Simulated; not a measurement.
Starting structure for the (20-21) surface of hexagonal WC in its 1x1 cell (cut with top plane C + W, bottom plane C + W), outermost plane spacing 0.19 Å in the ideal cut.

```yaml
crystal:
  lattice:
    - [2.92206, 0.00000, 0.00000]
    - [-1.46103, 6.23050, 0.00000]
    - [0.00000, 0.00000, 27.00000]
  atoms:
    - { symbol: W, position: [0.20876, 0.41752, 0.30373] }
    - { symbol: C, position: [0.57689, 0.15377, 0.31086] }
    - { symbol: W, position: [0.41752, 0.83503, 0.34655] }
    - { symbol: C, position: [0.78564, 0.57129, 0.35369] }
    - { symbol: W, position: [0.62628, 0.25255, 0.38937] }
    - { symbol: C, position: [0.99440, 0.98881, 0.39651] }
    - { symbol: W, position: [0.83503, 0.67007, 0.43220] }
    - { symbol: C, position: [0.20316, 0.40632, 0.43933] }
    - { symbol: W, position: [0.04379, 0.08759, 0.47502] }
    - { symbol: C, position: [0.41192, 0.82384, 0.48216] }
    - { symbol: W, position: [0.25255, 0.50510, 0.51784] }
    - { symbol: C, position: [0.62068, 0.24136, 0.52498] }
    - { symbol: W, position: [0.46131, 0.92262, 0.56067] }
    - { symbol: C, position: [0.82944, 0.65887, 0.56780] }
    - { symbol: W, position: [0.67007, 0.34014, 0.60349] }
    - { symbol: C, position: [0.03820, 0.07639, 0.61063] }
    - { symbol: W, position: [0.87883, 0.75766, 0.64631] }
    - { symbol: C, position: [0.24695, 0.49391, 0.65345] }
    - { symbol: W, position: [0.08759, 0.17517, 0.68914] }
    - { symbol: C, position: [0.45571, 0.91143, 0.69627] }
```

Level of theory: PBE (plane waves to 420 eV, PAW).

Model: 20-atom slab, C10W10, 10.6 Å thick at the start, 13x6x1 mesh, Fermi-Dirac 0.1 eV, dipole correction, all atoms relaxed; held to the part of the start's symmetry that mesh and held atoms allow; no spin, no spin-orbit, no U.

Q: Which atoms move most when this structure relaxes, how far, and what energy is gained?

A: the energy falls by 0.93 eV. Moves over a fifth of the largest (Å, atoms counted from 1):

```
atom    Δx     Δy     Δz
----  ----  -----  -----
C20   0.00   0.19  -0.21
W1    0.00  -0.15   0.10
W19   0.00  -0.02  -0.11
C2    0.00   0.00   0.09
```

Path of the relaxation:

| step | E − E_final (eV) | largest force component (eV/Å) |
|---|---|---|
| 1 | 0.932 | 2.407 |
| 2 | 0.103 | 0.983 |
| 3 | 0.017 | 0.243 |
| 4 | 0.003 | 0.185 |
| 5 | 0.000 | 0.014 |
| 6 | 0.000 | 0.013 |
